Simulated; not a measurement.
Li, alloy series

Consider Li in the bcc (W type) structure (space group Im-3m, No. 229; a = 3.4352 Å).

The other end (x = 1) is Na in the bcc (W type) structure (space group Im-3m, No. 229): 36.91 Å³/atom, gap zero.

Na replaces a fraction x of Li; each row is one arrangement (x, atoms in the cell, starting space group or random), fully relaxed.

The values are results of PBE (PAW, scalar-relativistic without spin-orbit coupling), not measurements.

```
Na fraction x            volume per atom (Å³/atom)
-----------------------  -------------------------
0                                           20.268
0.25 (P2/m, 4 atoms)                             ?
0.333 (I4/mmm, 3 atoms)                     25.593
0.5 (P2_1/m, 4 atoms)                       28.483
0.75 (R-3m, 4 atoms)                        32.661
0.75 (Immm, 4 atoms)                        32.705
1                                           36.913
```

**Question.** Fit V(x) = (1 − x) V(0) + x V(1) − b x(1 − x) with the ends held (b = 0 is Vegard's rule) to the rows shown and predict the withheld row.

**Answer.** Least squares on the printed values gives b = 0.55 Å³/atom, against 24.429 Å³/atom from the straight line alone (largest residual 0.095 Å³/atom); this predicts 24.325 Å³/atom, and the run gives 24.313 Å³/atom, 0.012 lower.

Each cell is one ordered arrangement of few atoms, which overstates ordering effects compared with a random alloy. Stability against distortions was not tested. Under x(Na) = 0.333, 3 atoms, I4/mmm the cell changed shape so far that it is another structure.
